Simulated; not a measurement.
Terminations of the (112) face of tetragonal WSi2 against the chemical potential of W. Δμ(W) runs from -1.02 eV (Si-rich) to 0 (W-rich), a span set by the bulk's formation energy; reservoirs: silicon, bcc W. Values are surface energies in J/m², without vibrational terms. Labels give the top and bottom planes; other terminations than these are not in the comparison.

All values below come from PBE (plane waves to 420 eV, PAW).

Terminations: Si / Si (stoichiometric); W / W (excess 1 W).

### Question
Which termination is lowest at each limit, and at what surface energy?

### Answer
Si-rich: Si / Si (stoichiometric), 2.40 J/m²; W-rich: Si / Si (stoichiometric), 2.40 J/m².
